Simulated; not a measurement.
A structure of Ru-slab on TiN(111), Ti-ended-slab (a run towards one local minimum of the spacing) (layers strained to one cell) off equilibrium:

```yaml
crystal:
  lattice:
    - [5.12403, 0.00000, 0.00000]
    - [-2.56201, 4.43754, 0.00000]
    - [0.00000, 0.00000, 34.33000]
  atoms:
    - { symbol: Ti, position: [0.33333, 0.33333, 0.26216] }
    - { symbol: Ti, position: [0.66667, 0.00000, 0.26216] }
    - { symbol: Ti, position: [0.00000, 0.66667, 0.26216] }
    - { symbol: N, position: [0.33333, 0.00000, 0.29765] }
    - { symbol: N, position: [0.66667, 0.66667, 0.29765] }
    - { symbol: N, position: [0.00000, 0.33333, 0.29765] }
    - { symbol: Ti, position: [0.00000, 0.00000, 0.33313] }
    - { symbol: Ti, position: [0.33333, 0.66667, 0.33313] }
    - { symbol: Ti, position: [0.66667, 0.33333, 0.33313] }
    - { symbol: N, position: [0.33333, 0.33333, 0.36862] }
    - { symbol: N, position: [0.66667, 0.00000, 0.36862] }
    - { symbol: N, position: [0.00000, 0.66667, 0.36862] }
    - { symbol: Ti, position: [0.33333, 0.00000, 0.40410] }
    - { symbol: Ti, position: [0.66667, 0.66667, 0.40410] }
    - { symbol: Ti, position: [0.00000, 0.33333, 0.40410] }
    - { symbol: N, position: [0.00000, 0.00000, 0.43959] }
    - { symbol: N, position: [0.33333, 0.66667, 0.43959] }
    - { symbol: N, position: [0.66667, 0.33333, 0.43959] }
    - { symbol: Ti, position: [0.33333, 0.33333, 0.47507] }
    - { symbol: Ti, position: [0.66667, 0.00000, 0.47507] }
    - { symbol: Ti, position: [0.00000, 0.66667, 0.47507] }
    - { symbol: Ru, position: [0.00000, 0.00000, 0.55127] }
    - { symbol: Ru, position: [0.00000, 0.50000, 0.55127] }
    - { symbol: Ru, position: [0.50000, 0.00000, 0.55127] }
    - { symbol: Ru, position: [0.50000, 0.50000, 0.55127] }
    - { symbol: Ru, position: [0.83333, 0.16667, 0.61346] }
    - { symbol: Ru, position: [0.83333, 0.66667, 0.61346] }
    - { symbol: Ru, position: [0.33333, 0.16667, 0.61346] }
    - { symbol: Ru, position: [0.33333, 0.66667, 0.61346] }
    - { symbol: Ru, position: [0.00000, 0.00000, 0.67565] }
    - { symbol: Ru, position: [0.00000, 0.50000, 0.67565] }
    - { symbol: Ru, position: [0.50000, 0.00000, 0.67565] }
    - { symbol: Ru, position: [0.50000, 0.50000, 0.67565] }
    - { symbol: Ru, position: [0.83333, 0.16667, 0.73784] }
    - { symbol: Ru, position: [0.83333, 0.66667, 0.73784] }
    - { symbol: Ru, position: [0.33333, 0.16667, 0.73784] }
    - { symbol: Ru, position: [0.33333, 0.66667, 0.73784] }
```

The numbers are results of PBE+D3(BJ) (plane waves to 420 eV, PAW), not measurements. Scalar-relativistic, without spin–orbit coupling; the runs are not spin-polarised. Its k-point mesh 7×7×1, Fermi–Dirac width 0.05 eV. A dipole correction is on.

### Question
What forces act on the atoms (eV/Å, in the order given)?

### Answer
```csv
atom,Fx,Fy,Fz
Ti1,0.003,0.003,1.219
Ti2,-0.004,0.001,1.219
Ti3,0.001,-0.004,1.219
N4,-0.003,-0.002,-0.728
N5,0.000,0.004,-0.728
N6,0.003,-0.002,-0.728
Ti7,0.000,0.000,-1.016
Ti8,0.000,0.000,-1.008
Ti9,0.000,0.000,-1.001
N10,-0.006,-0.002,0.027
N11,0.005,-0.004,0.027
N12,0.001,0.006,0.027
Ti13,-0.071,0.005,0.976
Ti14,0.040,0.059,0.976
Ti15,0.031,-0.064,0.976
N16,0.000,0.000,0.539
N17,0.000,0.000,0.721
N18,0.000,0.000,0.704
Ti19,-0.272,-0.548,0.317
Ti20,0.611,0.038,0.317
Ti21,-0.338,0.510,0.317
Ru22,0.000,0.000,-1.643
Ru23,0.347,-0.283,-1.510
Ru24,-0.418,-0.159,-1.510
Ru25,0.071,0.442,-1.510
Ru26,-0.050,-0.025,-0.032
Ru27,0.047,-0.031,-0.032
Ru28,0.003,0.056,-0.032
Ru29,0.000,0.000,-0.330
Ru30,0.000,0.000,0.106
Ru31,-0.012,0.009,0.257
Ru32,0.013,0.006,0.257
Ru33,-0.002,-0.014,0.257
Ru34,0.002,0.031,0.347
Ru35,-0.028,-0.014,0.347
Ru36,0.026,-0.017,0.347
Ru37,0.000,0.000,0.304
```
